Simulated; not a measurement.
**PtTe2: response to strain**

Consider PtTe2 (space group P-3m1, No. 164; a = 4.009 Å, c = 4.960 Å; layered; relaxed with 0.1 eV smearing). Axes: x lies along a and z along c of the hexagonal cell.

Strains are applied to the cell and any free atomic positions relax; under biaxial strain the out-of-plane vector relaxes too.

The values are results of PBEsol-D3(BJ), no spin-orbit coupling, not measurements.

Candidates:
(a) biaxial strain −0.50 %, plane normal [001], relaxed out of plane
(b) biaxial strain −2.50 %, plane normal [001], relaxed out of plane
(c) biaxial strain +0.50 %, plane normal [001], relaxed out of plane
(d) biaxial strain −1.50 %, plane normal [001], relaxed out of plane

Order them by out-of-plane strain, lowest first.

(c) biaxial strain +0.50 %, plane normal [001], relaxed out of plane (-0.60 %), (a) biaxial strain −0.50 %, plane normal [001], relaxed out of plane (+0.61 %), (d) biaxial strain −1.50 %, plane normal [001], relaxed out of plane (+1.86 %), (b) biaxial strain −2.50 %, plane normal [001], relaxed out of plane (+3.16 %)

No phonon test of stability was made. All final runs are without spin polarisation.
